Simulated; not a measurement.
An input (PBE (plane waves to 420 eV, PAW, no spin-orbit coupling)):

Input:
```yaml
crystal:
  lattice:
    - [5.7796885354, 0, 0]
    - [2.8898442677, 5.0053570976, 0]
    - [2.8898442677, -1.6684523659, 2.3304134087]
  atoms:
    - { symbol: Tl, position: [0, 0, 0] }
    - { symbol: Br, position: [0, 0.5, 0.5] }
basis: { ecutwfc: 420, ecutrho_ratio: 4, xc_grid: 2, fft_grid_basis: typed }
kpoints: { mp_grid: { grid: [8, 8, 8] } }
hamiltonian:
  xc: pbe
  dispersion: none
  pseudopotentials: { kind: paw }
scf: { occupations: { method: fermi_dirac, width: 0.05 } }
relax: { f_tol: 0.005, max_steps: 50, cell: { stress_tol: 0.01, fix: [a, b, gamma] } }
output: { forces: true, stress: true }
checkpoint: { write: state.ck, write_every: 1000 }
```

Task: Which symmetry and how many k-points will the program report, and about how many plane waves at Γ?

Result: Space group R-3m (ITA 166) with 12 operations, k-points 65 of 512, and 1345 plane waves at Γ.

The cells carry an imposed strain or load. No phonon test of stability was made. The cell was made from TlBr in the CsCl type structure (space group Pm-3m, No. 221) by this change: biaxial strain +0.83 %, plane normal [111], relaxed out of plane.
